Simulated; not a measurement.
Levels about the gap of amorphous Ga$_{12}$N$_{12}$Te$_{36}$ (60 atoms in a cell of 1605 Å³, 5.79 g/cm³; zone centre alone, so wide bands show as single levels with stretches between that a denser mesh fills), at the geometry that PBE-D3(BJ) relaxed, where it gives 0.0 GPa on a denser mesh. The participation number counts the atoms over which a state spreads; weights are charges in smoothed Voronoi cells. The levels come from a single point, so bond lengths are those of that geometry. Method of the levels: PBE-D3(BJ), scalar-relativistic without spin-orbit coupling, PAW (unnamed code default set, large-core Te). Sampling: the zone centre alone; Fermi-Dirac width 0.05 eV; no spin polarisation. Ga³⁺, N³⁻ and Te²⁻ don't balance at this Te-rich composition, so the level spacing at the Fermi energy parts defect or band states and needn't be the band gap. The bands' dispersion over a denser mesh can narrow or close so small a spacing, so it is a value of this cell and mesh.

A CHGNet melt-quench gave the starting glass, which DFT then relaxed. N atoms were pushed apart under 1.9 Å during the dynamics, to hinder bonds among them. The hot cell started wider than the set density and was brought back towards it in steps. It is the lowest in DFT energy of 3 quenches. It is a model cell: composition and starting density were chosen by hand, and all elements were melted together. The geometry includes D3(BJ) dispersion. Its density started from a set value of 5.63 and ended at 5.79 g/cm³. The quench (nominally 120 K/ps over its main leg) was far faster than any real one, so the model tends to hold more defects than a real film. A cell of this size samples the disorder only roughly. Volume and shape were free in the relaxation. On a 2×2×2 Γ-centred mesh force components of up to 0.15 eV/Å stay, since the relaxation ran on one k-point at (1/4, 1/4, 1/4). The cell holds free molecules (1 N2).

```json
[
 {"E - E(highest filled), eV": "-0.44", "filling": "filled", "participation number": "28.6", "largest on": "Te, 2 neighbours", "weight Te": "0.87", "weight N": "0.08", "weight Ga": "0.05"},
 {"E - E(highest filled), eV": "-0.38", "filling": "filled", "participation number": "25.6", "largest on": "Te, 3 neighbours", "weight Te": "0.85", "weight N": "0.10", "weight Ga": "0.06"},
 {"E - E(highest filled), eV": "-0.26", "filling": "filled", "participation number": "16.7", "largest on": "Te, 2 neighbours", "weight Te": "0.80", "weight N": "0.15", "weight Ga": "0.06"},
 {"E - E(highest filled), eV": "-0.24", "filling": "filled", "participation number": "21.3", "largest on": "Te, 3 neighbours", "weight Te": "0.86", "weight N": "0.08", "weight Ga": "0.06"},
 {"E - E(highest filled), eV": "-0.23", "filling": "filled", "participation number": "23.8", "largest on": "Te, 2 neighbours", "weight Te": "0.90", "weight N": "0.06", "weight Ga": "0.04"},
 {"E - E(highest filled), eV": "-0.13", "filling": "filled", "participation number": "24.6", "largest on": "Te, 2 neighbours", "weight Te": "0.82", "weight N": "0.13", "weight Ga": "0.06"},
 {"E - E(highest filled), eV": "0.00", "filling": "filled", "participation number": "29.0", "largest on": "Te, 2 neighbours", "weight Te": "0.86", "weight N": "0.09", "weight Ga": "0.05"},
 {"E - E(highest filled), eV": "0.33", "filling": "empty", "participation number": "22.2", "largest on": "Te, 3 neighbours", "weight Te": "0.90", "weight N": "0.04", "weight Ga": "0.06"},
 {"E - E(highest filled), eV": "0.47", "filling": "empty", "participation number": "18.8", "largest on": "Te, 3 neighbours", "weight Te": "0.93", "weight N": "0.03", "weight Ga": "0.05"},
 {"E - E(highest filled), eV": "0.54", "filling": "empty", "participation number": "28.2", "largest on": "Te, 2 neighbours", "weight Te": "0.83", "weight N": "0.09", "weight Ga": "0.08"},
 {"E - E(highest filled), eV": "0.70", "filling": "empty", "participation number": "23.2", "largest on": "Te, 3 neighbours", "weight Te": "0.87", "weight N": "0.05", "weight Ga": "0.08"},
 {"E - E(highest filled), eV": "0.76", "filling": "empty", "participation number": "26.0", "largest on": "Te, 3 neighbours", "weight Te": "0.89", "weight N": "0.05", "weight Ga": "0.06"},
 {"E - E(highest filled), eV": "0.88", "filling": "empty", "participation number": "33.7", "largest on": "Te, 2 neighbours", "weight Te": "0.80", "weight N": "0.07", "weight Ga": "0.13"},
 {"E - E(highest filled), eV": "0.96", "filling": "empty", "participation number": "31.8", "largest on": "Te, 2 neighbours", "weight Te": "0.84", "weight N": "0.06", "weight Ga": "0.10"}
]
```

Most localised among these is the filled level at -0.26 eV, though it still spreads over many atoms (participation number 16.7). It is largest on a Te atom, which has 2 neighbours (N 2.05 Å, Te 2.78 Å).
